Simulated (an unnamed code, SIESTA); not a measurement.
A SIESTA input for a self-consistent single point of PbO2 (P4_2/mnm, 6 atoms in the cell) (DFT, LDA PW92, numerical atomic orbitals DZP, PseudoDojo LDA standard norm-conserving potentials (rewritten from UPF to PSML)):

```
# files in the folder: Pb.psml O.psml (PseudoDojo LDA standard)
SystemName  PbO2
SystemLabel pbo2

NumberOfAtoms                6
NumberOfSpecies              2
%block ChemicalSpeciesLabel
  1 82 Pb
  2 8 O
%endblock ChemicalSpeciesLabel
LatticeConstant              4.948507 Ang
%block LatticeVectors
     1.000000000    0.000000000    0.000000000
     0.000000000    1.000000000    0.000000000
     0.000000000    0.000000000    0.682487870
%endblock LatticeVectors
AtomicCoordinatesFormat      Fractional
%block AtomicCoordinatesAndAtomicSpecies
     0.000000000    0.000000000    0.000000000  1
     0.500000000    0.500000000    0.500000000  1
     0.307430000    0.307430000    0.000000000  2
     0.692570000    0.692570000    0.000000000  2
     0.192570000    0.807430000    0.500000000  2
     0.807430000    0.192570000    0.500000000  2
%endblock AtomicCoordinatesAndAtomicSpecies

XC.functional                LDA
XC.authors                   PW92
PAO.BasisSize                DZP
PAO.EnergyShift              0.01 Ry
MeshCutoff                   300 Ry
%block kgrid.MonkhorstPack
    6   0   0  0.0
    0   6   0  0.0
    0   0   9  0.0
%endblock kgrid.MonkhorstPack
OccupationFunction           MP
OccupationMPOrder            0
ElectronicTemperature        1160.45 K

MaxSCFIterations             150
SCF.Mixer.Method             Broyden
SCF.Mixer.Weight             0.25
SCF.Mixer.History            6
SCF.DM.Tolerance             1.0E-04
Diag.ParallelOverK           true
WriteForces                  true
```

Question: Write the same calculation as an input for the unnamed code.

Answer: This is the input that was run; spellings and numerical settings could be chosen otherwise.

Unnamed-code input:
```yaml
# PbO2
crystal:
  lattice:
    - [4.948507, 0.000000, 0.000000]
    - [0.000000, 4.948507, 0.000000]
    - [0.000000, 0.000000, 3.377296]
  atoms:
    - { symbol: Pb, position: [0.000000, 0.000000, 0.000000] }
    - { symbol: Pb, position: [0.500000, 0.500000, 0.500000] }
    - { symbol: O, position: [0.307430, 0.307430, 0.000000] }
    - { symbol: O, position: [0.692570, 0.692570, 0.000000] }
    - { symbol: O, position: [0.192570, 0.807430, 0.500000] }
    - { symbol: O, position: [0.807430, 0.192570, 0.500000] }
kpoints:
  mp_grid: { grid: [6, 6, 9] }
hamiltonian:
  xc: lda
  pseudopotentials: { paw: { folder: ./paw }, kind: paw }
scf:
  occupations: { method: gaussian, width: 0.1 }
output:
  forces: true
  eigenvalues: true
  stress: true
```

Basis, cutoffs, solver keys and any potentials are the target program's own. This input uses DFT, LDA (PW92), plane waves, PAW files made with PBE. LDA parametrisations can differ slightly between programs.

The starting cell comes from a database of computed structures (which also holds hypothetical and non-ambient phases and stackings), without a prior relaxation at this level. Its lattice was rescaled by a random factor within 2.5 % of one.
